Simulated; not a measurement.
Start of a relaxation of Pb-slab on MoS2 (a run towards one local minimum of the spacing) (MoS2 trigonal-prismatic (1H); layers strained to one cell):

```
CELL_PARAMETERS angstrom
      6.30796     0.00000     0.00000
     -3.15398     5.46286     0.00000
      0.00000     0.00000    32.61100
ATOMIC_POSITIONS crystal
  S  0.33333 0.16667 0.27598
  S  0.33333 0.66667 0.27598
  S  0.83333 0.16667 0.27598
  S  0.83333 0.66667 0.27598
  Mo 0.16667 0.33333 0.32382
  Mo 0.16667 0.83333 0.32382
  Mo 0.66667 0.33333 0.32382
  Mo 0.66667 0.83333 0.32382
  S  0.33333 0.16667 0.37165
  S  0.33333 0.66667 0.37165
  S  0.83333 0.16667 0.37165
  S  0.83333 0.66667 0.37165
  Pb 0.33333 0.33333 0.46058
  Pb 0.66667 0.00000 0.46058
  Pb 0.00000 0.66667 0.46058
  Pb 0.00000 0.00000 0.54839
  Pb 0.33333 0.66667 0.54839
  Pb 0.66667 0.33333 0.54839
  Pb 0.00000 0.33333 0.63621
  Pb 0.33333 0.00000 0.63621
  Pb 0.66667 0.66667 0.63621
  Pb 0.33333 0.33333 0.72402
  Pb 0.66667 0.00000 0.72402
  Pb 0.00000 0.66667 0.72402
```

These are PBE+D3(BJ) (plane waves to 420 eV, PAW) values and carry that method's errors. No spin–orbit coupling; the runs are not spin-polarised. Its k-point mesh 6×6×1, Fermi–Dirac width 0.05 eV. A dipole correction is on.

Held fixed: the whole cell; x and y of atoms 19, 20, 21, 22, 23, 24 are held; free forces relaxed under 0.012 eV/Å.

Task: What does it relax into, and how much energy is released?

Result: The energy falls by 0.176 eV, and the end has space group P3, which the start had and the run cannot lower; the largest move of an atom within the cell is 0.219 Å (Pb14).

```
CELL_PARAMETERS angstrom
      6.30796     0.00000     0.00000
     -3.15398     5.46286     0.00000
      0.00000     0.00000    32.61100
ATOMIC_POSITIONS crystal
  S  0.33331 0.16651 0.27524
  S  0.33333 0.66667 0.27523
  S  0.83349 0.16680 0.27524
  S  0.83320 0.66669 0.27524
  Mo 0.16699 0.33359 0.32331
  Mo 0.16659 0.83301 0.32331
  Mo 0.66667 0.33333 0.32331
  Mo 0.66641 0.83341 0.32331
  S  0.33335 0.16617 0.37148
  S  0.33333 0.66667 0.37176
  S  0.83383 0.16718 0.37148
  S  0.83282 0.66665 0.37148
  Pb 0.33390 0.33650 0.46729
  Pb 0.66350 0.99740 0.46729
  Pb 0.00260 0.66610 0.46729
  Pb 0.00000 0.00000 0.54893
  Pb 0.33333 0.66667 0.54997
  Pb 0.66667 0.33333 0.54878
  Pb 0.00000 0.33333 0.63449
  Pb 0.33333 0.00000 0.63449
  Pb 0.66667 0.66667 0.63449
  Pb 0.33333 0.33333 0.72000
  Pb 0.66667 0.00000 0.72000
  Pb 0.00000 0.66667 0.72000
```
